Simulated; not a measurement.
Seebeck coefficient (μV/K, mean over directions) of n-type GaS (P6_3/mmc) against carrier density, PBEsol+D3BJ, rigid bands. Computed gap 1.29 eV; densities at which minority carriers matter at this gap, or further valleys turn the trend, are left out. Conductivity mass 0.50 mₑ (harmonic mean over directions), N_c = 6.0e19 cm⁻³ at 300 K.

```json
[
 {"electron density": "1e16 cm⁻³", "300 K": "___", "500 K": "-1019"},
 {"electron density": "1e17 cm⁻³", "300 K": "-757", "500 K": "-821"},
 {"electron density": "1e18 cm⁻³", "300 K": "-558", "500 K": "-623"},
 {"electron density": "3e18 cm⁻³", "300 K": "-464", "500 K": "-528"},
 {"electron density": "1e19 cm⁻³", "300 K": "-361", "500 K": "-425"},
 {"electron density": "3e19 cm⁻³", "300 K": "___", "500 K": "___"},
 {"electron density": "1e20 cm⁻³", "300 K": "-173", "500 K": "-232"},
 {"electron density": "3e20 cm⁻³", "300 K": "-100", "500 K": "-149"},
 {"electron density": "1e21 cm⁻³", "300 K": "-49", "500 K": "-81"}
]
```

Question: Complete the blanks.

Answer: 
- 1e16 cm⁻³, 300 K: -955
- 3e19 cm⁻³, 300 K: -268
- 3e19 cm⁻³, 500 K: -331

Rigid bands with a gap fixed in temperature, one relaxation time for all states, no polarons or phonon drag, and whether or not such doping can be reached. Spin-orbit coupling is left out. Geometry: cell and atoms relaxed with PBEsol+D3(BJ).

Formula and space group known from diffraction (Crystallography Open Database), not checked to be the room-temperature form: GaS (P6_3/mmc). PBEsol with a dispersion correction tends to overbind, so the cell can be several per cent short, in bad cases over ten, which usually narrows a gap: GaS (P6_3/mmc).
